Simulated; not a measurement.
This concerns the energy of one form of C over another. The value is E(A) − E(B), in meV per atom.

A: C (Pn-3m), 24 atoms in the cell; this is a structure built by hand that this text hasn't matched to a measured one, k-point mesh 6×6×6 on the run's own vectors.
```
CELL_PARAMETERS angstrom
      6.08056     0.00000     0.00000
      0.00000     6.08056     0.00000
      0.00000     0.00000     6.08056
ATOMIC_POSITIONS crystal
  C  0.58660 0.75000 0.91340
  C  0.58660 0.91340 0.75000
  C  0.75000 0.58660 0.91340
  C  0.75000 0.91340 0.58660
  C  0.91340 0.58660 0.75000
  C  0.91340 0.75000 0.58660
  C  0.08660 0.25000 0.58660
  C  0.08660 0.41340 0.75000
  C  0.25000 0.08660 0.58660
  C  0.25000 0.41340 0.91340
  C  0.41340 0.08660 0.75000
  C  0.41340 0.25000 0.91340
  C  0.08660 0.58660 0.25000
  C  0.08660 0.75000 0.41340
  C  0.25000 0.58660 0.08660
  C  0.25000 0.91340 0.41340
  C  0.41340 0.75000 0.08660
  C  0.41340 0.91340 0.25000
  C  0.58660 0.08660 0.25000
  C  0.58660 0.25000 0.08660
  C  0.75000 0.08660 0.41340
  C  0.75000 0.41340 0.08660
  C  0.91340 0.25000 0.41340
  C  0.91340 0.41340 0.25000
```

B: C (graphite, P6₃/mmc), 4 atoms in the cell, k-point mesh 18×18×6 on the run's own vectors.
```xyz
4
Lattice="2.4650 0.0000 0.0000 -1.2325 2.1347 0.0000 0.0000 0.0000 6.7419" Properties=species:S:1:pos:R:3 pbc="T T T"
C      0.0000     0.0000     1.6855
C      0.0000     0.0000     5.0564
C      0.0000     1.4232     1.6855
C      1.2325     0.7116     5.0564
```

Computed with an electronic-structure code (plane waves, PAW), the program's default PAW set, cutoff 420 eV, 500 eV for r2SCAN. The structures are at rest with PBE+D3(BJ); other levels are single points on them. Neutral cells; Fermi-Dirac smearing of at most 0.05 eV in the solids, energies taken to zero width. The lattices are those relaxed with PBE+D3(BJ), so at other levels the solids can be strained, which adds to the spread. Larger cells are relaxed from a start prepared with the learned potential CHGNet, on a coarser mesh till forces fall under 0.03 eV/Å, which some starts already meet. A dispersion term (D3(BJ), or D4 for r2SCAN) was computed beside these levels and is taken off wherever the name lacks it. Nuclei at rest; no vibrational terms. Cells are local rest points, mostly with their start's symmetry. No phonons were computed, so the higher form may be unstable once its symmetry is let go.

Q: Estimate the value that r2SCAN+D4 returns for this input.

A: 251 meV/atom for A less B, so C (graphite, P6₃/mmc) (B) lies lower.

Q: List the value at the remaining levels and say how far they part.

A: 
```
Level       value (meV/atom)  less r2SCAN+D4
----------  ----------------  --------------
PBE+D3(BJ)               234             -17
r2SCAN                   246              -5
```

The levels span 17 meV/atom, from PBE+D3(BJ) (234) to r2SCAN+D4 (251).

The program is a code for electronic structure.
